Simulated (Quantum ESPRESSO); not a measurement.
A user runs Quantum ESPRESSO on the (110) slab of Mg (cut from a parent of space group no. 194; 14 atoms in the cell) and asks whether the run is sound. The aim is a self-consistent single point with DFT, PBE, plane waves, SSSP 1.1.2 efficiency (PBE) pseudopotentials.

Cell that was meant: a = 5.1412 Å, b = 5.4941 Å, c = 19.5160 Å, α = 90.00°, β = 90.00°, γ = 90.00°.

Part of the input:

```fortran
  ecutrho = 280
  occupations = 'smearing'
  smearing = 'fermi-dirac'
  degauss = 0.05
  edir = 3
  emaxpos = 0.970
  eopreg = 0.05
```

Log, with long lists cut:

```
     Presently no symmetry can be used with electric field

     file Mg.pbe-n-kjpaw_psl.0.3.0.UPF: wavefunction(s)  3S renormalized
   [... lines left out ...]

     Smooth grid:   104169 G-vectors     FFT dimensions: (  40,  40, 144)

     Initial potential from superposition of free atoms

     starting charge      27.9871, renormalised to      28.0000

     negative rho (up, down):  1.137E-06 0.000E+00

     Adding external electric field

     Computed dipole along edir(3) :
        Dipole                0.0014 Ry au,          0.0035 Debye
        Dipole field          0.0000 Ry au,

        Potential amp.       -0.0003 Ry
        Total length         35.0359 bohr
     Self-consistent Calculation

     iteration #  1     ecut=    35.00 Ry     beta= 0.40

     Adding external electric field

     Computed dipole along edir(3) :
        Dipole               -0.0157 Ry au,         -0.0400 Debye
        Dipole field         -0.0001 Ry au,

        Potential amp.        0.0037 Ry
        Total length         35.0359 bohr

     total energy              =    -470.61438515 Ry
     estimated scf accuracy    <       0.34742924 Ry

     iteration #  2     ecut=    35.00 Ry     beta= 0.40

     Adding external electric field

     Computed dipole along edir(3) :
   [... lines left out ...]
        Dipole field          0.0000 Ry au,

        Potential amp.       -0.0002 Ry
        Total length         35.0359 bohr

     total energy              =    -470.76983082 Ry
     estimated scf accuracy    <       0.00000001 Ry

     iteration # 22     ecut=    35.00 Ry     beta= 0.40

     Adding external electric field

     Computed dipole along edir(3) :
        Dipole                0.0008 Ry au,          0.0019 Debye
        Dipole field          0.0000 Ry au,

        Potential amp.       -0.0002 Ry
        Total length         35.0359 bohr
     End of self-consistent calculation

     the Fermi energy is     0.7416 ev

!    total energy              =    -470.76983082 Ry
     estimated scf accuracy    <          6.0E-10 Ry
     smearing contrib. (-TS)   =      -0.55808372 Ry
     internal energy E=F+TS    =    -470.21174710 Ry

     electric field correction =       0.00000000 Ry

     convergence has been achieved in  22 iterations

     Forces acting on atoms (cartesian axes, Ry/au):

     atom    1 type  1   force =    -0.00000009   -0.00096132   -0.00216889
     atom    2 type  1   force =     0.00000006    0.00096138   -0.00216895
     atom    3 type  1   force =    -0.00000012    0.00079059   -0.00511623
     atom    4 type  1   force =     0.00000011   -0.00079057   -0.00511626
   [... lines left out ...]
     atom   11 type  1   force =     0.00000005    0.00079073    0.00511648
     atom   12 type  1   force =    -0.00000003   -0.00079074    0.00511647
     atom   13 type  1   force =     0.00000003   -0.00096070    0.00216862
     atom   14 type  1   force =    -0.00000005    0.00096073    0.00216873

     Total force =     0.011541     Total SCF correction =     0.000025

   JOB DONE.
```

Task: Can these results be used? Check the input.

Result: The run is not sound. The fault is an energy in the wrong unit. A bare number is read in the key's own unit, and eV, Ry (13.6 eV) and Ha (27.2 eV) lie far apart, so the setting ends up far from the one that was meant. To fix it, convert the value to the unit that the key expects. The run converged in 22 iterations without an error; against the sound input the free energy drops by 316 meV/atom and the largest force goes from 0.150 to 0.133 eV/Å. The full log also holds: “c_bands:  1 eigenvalues not converged”.

The sound input it was made from differs as follows (other fixes are possible):
```diff
-  degauss = 0.05
+  degauss = 0.0036749
```

With that input, the run converged in 19 iterations: free energy E − TS -6400.7304 eV; Fermi level (on the code's own zero) 0.79 eV; largest force (vector length) 0.150 eV/Å (DFT, PBE, plane waves, SSSP 1.1.2 efficiency (PBE) pseudopotentials).

On the sound input: the starting cell comes from a database of computed structures (which also holds hypothetical and non-ambient phases and stackings), without a prior relaxation at this level. The slab is cut from that crystal, and its faces are unrelaxed.
